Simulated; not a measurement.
Subject: the energy of configuration A over configuration B. The value is E(A) − E(B).

Cell A: a slab of Ge (diamond, Fd-3m) cut along (100), 33 atoms, square cell of 8.15 Å (66.4 Å²), symmetry Pmm2 within 0.02 Å, 9.7 Å thick under 16 Å of vacuum, in-plane vectors held at the crystal's; planes from bottom to top: H8 | Ge4 × 5 | Ge2 × 2 | Br, its two faces unlike (dipole correction applied); added, foreign or displaced atoms, above the top plane and below the bottom plane: Ge2Br bound through Ge to 2 Ge at 2.48 Å; Ge2 bound through Ge to 2 Ge at 2.53 Å; eight times H bound to 1 Ge at 1.54 Å; spin state with PBE: no moments, k-point mesh 3×3×1.
```
BrGe24H8
1.0
    8.14771     0.00000     0.00000
    0.00000     8.14771     0.00000
    0.00000     0.00000    25.98795
Ge H Br
24 8 1
Direct
  0.00328   0.99398   0.34618
  0.00328   0.50602   0.34618
  0.49672   0.99398   0.34618
  0.49672   0.50602   0.34618
  0.25000   0.99487   0.40145
  0.25000   0.50513   0.40145
  0.75000   0.99106   0.39781
  0.75000   0.50894   0.39781
  0.25000   0.25000   0.45408
  0.25000   0.75000   0.45864
  0.75000   0.25000   0.44730
  0.75000   0.75000   0.45661
  0.99004   0.25000   0.50469
  0.99759   0.75000   0.51332
  0.50996   0.25000   0.50469
  0.50241   0.75000   0.51332
  0.97154   0.00823   0.56518
  0.97154   0.49177   0.56518
  0.52846   0.00823   0.56518
  0.52846   0.49177   0.56518
  0.25000   0.09822   0.59123
  0.25000   0.40178   0.59123
  0.75000   0.07999   0.62982
  0.75000   0.42001   0.62982
  0.00501   0.15137   0.31339
  0.00979   0.85298   0.30684
  0.00979   0.64702   0.30684
  0.00501   0.34863   0.31339
  0.49499   0.15137   0.31339
  0.49021   0.85298   0.30684
  0.49021   0.64702   0.30684
  0.49499   0.34863   0.31339
  0.25000   0.25000   0.68158
```

Cell B: a slab of Ge (diamond, Fd-3m) cut along (100), 33 atoms, square cell of 8.15 Å (66.4 Å²), symmetry Pm within 0.02 Å, 10.4 Å thick under 15 Å of vacuum, in-plane vectors held at the crystal's; planes from bottom to top: H4 | Ge4H4 | Ge4 × 4 | Ge2 | Ge × 2 | Br, its two faces unlike (dipole correction applied); added, foreign or displaced atoms, above the top plane and below the bottom plane and within the planes: Ge2Br bound through Ge to 2 Ge at 2.51 Å; Ge2 bound through Ge to 2 Ge at 2.42 Å; eight times H bound to 1 Ge at 1.55 Å; spin state with PBE: no moments, k-point mesh 3×3×1.
```xyz
33
Lattice="8.1477 0.0000 0.0000 0.0000 8.1477 0.0000 0.0000 0.0000 25.8201" Properties=species:S:1:pos:R:3 pbc="T T T"
Ge    -0.0119    -0.1404     9.0079
Ge    -0.0119     4.0096     8.9751
Ge     4.0858    -0.1404     9.0079
Ge     4.0857     4.0096     8.9751
Ge     2.0369     0.2404    10.3078
Ge     2.0369     4.3574    10.2890
Ge     6.1108     0.2208    10.3676
Ge     6.1108     4.3901    10.3243
Ge     2.0369     2.3022    11.6752
Ge     2.0369     6.3679    11.7833
Ge     6.1108     2.3173    11.6820
Ge     6.1108     6.3577    11.8620
Ge    -0.0123     2.2513    13.0773
Ge     0.0295     6.2623    13.2784
Ge     4.0862     2.2513    13.0773
Ge     4.0444     6.2623    13.2784
Ge     0.0967     0.2474    14.5884
Ge     0.2259     4.1853    14.6796
Ge     3.9771     0.2474    14.5884
Ge     3.8480     4.1853    14.6796
Ge     2.0369     1.1381    15.9080
Ge     2.0369     3.7194    16.4460
Ge     6.1108     1.0520    15.4073
Ge     6.1108     3.4993    15.2962
H     -0.0544     0.5618     7.6306
H     -0.0188     6.4872     8.7114
H     -0.0365     4.6063     7.5484
H     -0.0488     2.4696     8.7833
H      4.1283     0.5618     7.6306
H      4.0927     6.4872     8.7114
H      4.1104     4.6063     7.5484
H      4.1226     2.4696     8.7833
Br     2.0369    -0.0561    17.9775
```

Plane-wave PAW calculations with the program, its default PAW set, cutoff 420 eV. The structures are at rest with PBE, within the held lattices. Neutral cells; Fermi-Dirac smearing of at most 0.05 eV in the solids, energies taken to zero width. Larger cells are relaxed from a start prepared with the learned potential CHGNet, on a coarser mesh till forces fall under 0.03 eV/Å, which some starts already meet. A dispersion term (D3(BJ), or D4 for r2SCAN) was computed beside these levels and is taken off wherever the name lacks it. Space groups of crystals are read within 0.01 Å. No zero-point or thermal terms. Cells are local rest points, mostly with their start's symmetry. Values are for these cell sizes. Cell A has symmetry Pmm2 within 0.02 Å and got no random move, so less symmetric positions, which may lie lower, weren't tried. Cell B has symmetry Pm within 0.02 Å and got no random move, so less symmetric positions, which may lie lower, weren't tried.

Question: Predict the value from PBE.

Answer: 0.43 eV for A less B, so B lies lower.
